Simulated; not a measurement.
## Effect of holes 2.0×10^21 cm⁻³ on Mg2Si

Base system: Mg₂Si (space group Fm-3m, No. 225; a = 6.340 Å).

Perturbation: hole doping at 2.0×10^21 cm⁻³ (0.127 per cell), with a uniform compensating background at fixed cell and a 300 K Fermi–Dirac width.

The values are results of DFT with r2SCAN, PAW potentials and a 500 eV plane-wave cutoff, scalar-relativistic without spin-orbit coupling, earlier PAW set, not measurements. Γ-centred 16×16×16 mesh, Fermi–Dirac width 0.0259 eV.

| quantity | base | changed | shift |
|---|---|---|---|
| gap between the host's bands | 0.45 eV | 0.52 eV | +0.07 eV |
| gap character | indirect, Γ → X | indirect, Γ → X | – |
| valley order (the lowest conduction-band minima on the path, energy above the VBM, named in the base's zone) | X along ⟨100⟩ 0.45 eV; L along ⟨111⟩ 1.76 eV | X along ⟨100⟩ 0.52 eV; L along ⟨111⟩ 1.79 eV | – |
| Fermi level relative to the doped band's edge (positive inside the band; to 0.05 eV) | – | +0.30 eV | – |

Final structure:

```yaml
crystal:
  lattice:
    - [0.00000, 3.16984, 3.16984]
    - [3.16984, 0.00000, 3.16984]
    - [3.16984, 3.16984, 0.00000]
  atoms:
    - { symbol: Si, position: [0.00000, 0.00000, 0.00000] }
    - { symbol: Mg, position: [0.25000, 0.25000, 0.25000] }
    - { symbol: Mg, position: [0.75000, 0.75000, 0.75000] }
```
Cell charge +0.127401.

Cost of the whole job for the changed cell (relaxation, final SCF and bands): around 50 core-seconds (rough).

Carriers are added with a uniform compensating background; total energy and stress of such cells depend on the potential's zero and are not compared; many-body gap narrowing is missing at this level. No phonon test of stability was made.
